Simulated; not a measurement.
**Generalised stacking-fault line: Li2S (antifluorite), {111} plane, cut in the gap of 0.82 Å between Li and S layers, slip along 1/2<110>**

Calculation: PBE (plane waves to 420 eV, PAW).

One fault in a tilted periodic cell of 18 layers (19.765 Å high, held); atoms relax along the normal alone, which with the held height raises the peaks somewhat. Slip vector 4.035 Å long. k-points: Γ-centred 8×8×2 mesh; occupations: Fermi-Dirac, 0.050 eV; spin polarisation not allowed. Scalar-relativistic, no spin-orbit coupling.

```csv
fraction of slip,γ (mJ/m²)
0.000,0
0.083,154
0.167,570
0.250,1083
0.333,1511
0.417,1776
0.500,1864
0.583,1776
0.667,1511
0.750,1083
0.833,570
0.917,154
```

```json
{
  "highest_fault_energy_on_the_line": "1860 mJ/m² at 0.50 of the slip",
  "inner minima (faults that can rest on this line)": "none on the points computed",
  "steepest rise (ideal shear stress of rigid slip, from neighbouring points)": "15 GPa",
  "pressure_of_the_held_cell_at_the_peak": "1.95 GPa"
}
```
